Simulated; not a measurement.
Reference: GeTe (R3m), PBEsol with spin-orbit coupling, rigid bands (plane waves, PAW); axes and stresses refer to this cell.

```
GeTe
1.0
    2.08112     1.20154     3.49734
   -2.08112     1.20154     3.49734
    0.00000    -2.40307     3.49734
Ge Te
1 1
Direct
  0.99813   0.99813   0.99813
  0.52288   0.52288   0.52288
```

* **electron mass along z**: 0.104 mₑ
* **hole conductivity mass**: 0.158 mₑ
* **band gap**: 0.28 eV

Q: Change: biaxial stress xx = yy = -1 GPa (compression positive). What happens to electron mass along z, hole conductivity mass, band gap?

A: electron mass along z goes up to 0.32 mₑ; hole conductivity mass rises to 0.164 mₑ; band gap grows to 0.34 eV.

Q: Change: biaxial stress xx = yy = -2 GPa (compression positive). What happens to electron mass along z, hole conductivity mass, band gap?

A: electron mass along z increases to 0.94 mₑ; hole conductivity mass decreases to 0.150 mₑ; band gap increases to 0.32 eV.

Q: Change: hydrostatic pressure -2 GPa. What happens to electron mass along z, hole conductivity mass, band gap?

A: electron mass along z grows to 0.111 mₑ; hole conductivity mass increases to 0.185 mₑ; band gap grows to 0.37 eV.

Masses are for dilute carriers at 300 K, harmonic means over directions unless an axis is named. Stresses and pressures are the targets of the relaxation.  The structure type is held under load, also where the real crystal would transform.
